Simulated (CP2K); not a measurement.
CP2K run on CsBr (Pm-3m, 2 atoms in the cell): self-consistent single point.

Level of theory: LDA (Pade form), GPW, DZVP-MOLOPT-SR-GTH basis, GTH-PADE potentials (GTH_POTENTIALS) (CP2K 2026.2).

```
CsBr
1.0
    4.29000     0.00000     0.00000
    0.00000     4.29000     0.00000
    0.00000     0.00000     4.29000
Cs Br
1 1
Direct
  0.00000   0.00000   0.00000
  0.50000   0.50000   0.50000
```

Reference input (self-consistent single point, DFT PBE, GPW, DZVP-MOLOPT-SR-GTH basis, GTH-PBE potentials (GTH_POTENTIALS)): CUTOFF = 500 Ry; REL_CUTOFF = 40 Ry; SMEAR/METHOD = FERMI_DIRAC; ELECTRONIC_TEMPERATURE = 116.05 K; KPOINTS/SCHEME = MONKHORST-PACK 8 8 8; GAMMA_CENTERED = T; XC_FUNCTIONAL = PBE; Cs/BASIS_SET = DZVP-MOLOPT-SR-GTH-q9; Cs/POTENTIAL = GTH-PBE-q9; Br/BASIS_SET = DZVP-MOLOPT-SR-GTH-q7; Br/POTENTIAL = GTH-PBE-q7; METHOD = GPW. This run's input differs from it in these lines:

```diff
@@ -43,3 +43,3 @@
     &XC
-      &XC_FUNCTIONAL PBE
+      &XC_FUNCTIONAL PADE
       &END XC_FUNCTIONAL
@@ -75,3 +75,3 @@
       BASIS_SET DZVP-MOLOPT-SR-GTH-q9
-      POTENTIAL GTH-PBE-q9
+      POTENTIAL GTH-PADE-q9
     &END KIND
@@ -79,3 +79,3 @@
       BASIS_SET DZVP-MOLOPT-SR-GTH-q7
-      POTENTIAL GTH-PBE-q7
+      POTENTIAL GTH-PADE-q7
     &END KIND
```

Log, with long lists cut:

```
 SCF WAVEFUNCTION OPTIMIZATION

  Step     Update method      Time    Convergence         Total energy    Change
     1 NoMix/Diag. 0.30E+00      -     0.52728067       -33.8741778437 -3.39E+01
     2 Broy./Diag. 0.30E+00      -     0.05239371       -33.7572969484  1.17E-01
     3 Broy./Diag. 0.30E+00      -     0.07524998       -33.8129691224 -5.57E-02
     4 Broy./Diag. 0.30E+00      -     0.02018072       -33.8196114914 -6.64E-03
     5 Broy./Diag. 0.30E+00      -     0.00337206       -33.7944822682  2.51E-02
     6 Broy./Diag. 0.30E+00      -     0.00336335       -33.8052964395 -1.08E-02
     7 Broy./Diag. 0.30E+00      -     0.00017425       -33.8069010370 -1.60E-03
     8 Broy./Diag. 0.30E+00      -     0.00011504       -33.8070980659 -1.97E-04
     9 Broy./Diag. 0.30E+00      -     0.00000709       -33.8069970705  1.01E-04
    10 Broy./Diag. 0.30E+00      -     0.00000067       -33.8069999079 -2.84E-06
  *** SCF run converged in    10 steps ***

  Overlap energy of the core charge distribution:               0.00000000000000
  Self energy of the core charge distribution:                -69.95950835992178
  Core Hamiltonian energy:                                     14.23628067091605
  Hartree energy:                                              27.67518471490976
  Exchange-correlation energy:                                 -5.75895693375947
  Electronic entropic energy:                                  -0.00000000000000
  Fermi energy:                                                 0.13255991504886

  Total energy:                                               -33.80699990785545
  Total energy (extrapolated to T->0):                        -33.80699990785545

                     Mulliken Population Analysis

   [... lines left out ...]

 STRESS| Analytical stress tensor [bar]
 STRESS|                        x                   y                   z
 STRESS|      x       -1.56723011566E+04   4.86480592930E-06   4.86500786865E-06
 STRESS|      y        4.86480592930E-06  -1.56723011566E+04   4.86391261345E-06
 STRESS|      z        4.86500786865E-06   4.86391261345E-06  -1.56723011566E+04
 STRESS| 1/3 Trace                                            -1.56723011566E+04
```

The run converged in 10 iterations. Against the reference run the pressure goes from 1.12 to -1.57 GPa and the gap on the mesh goes from 4.575 to 4.204 eV.

The starting cell has typed, rounded lattice constants, without a prior relaxation at this level. Values carry the incompleteness of an atom-centred basis.
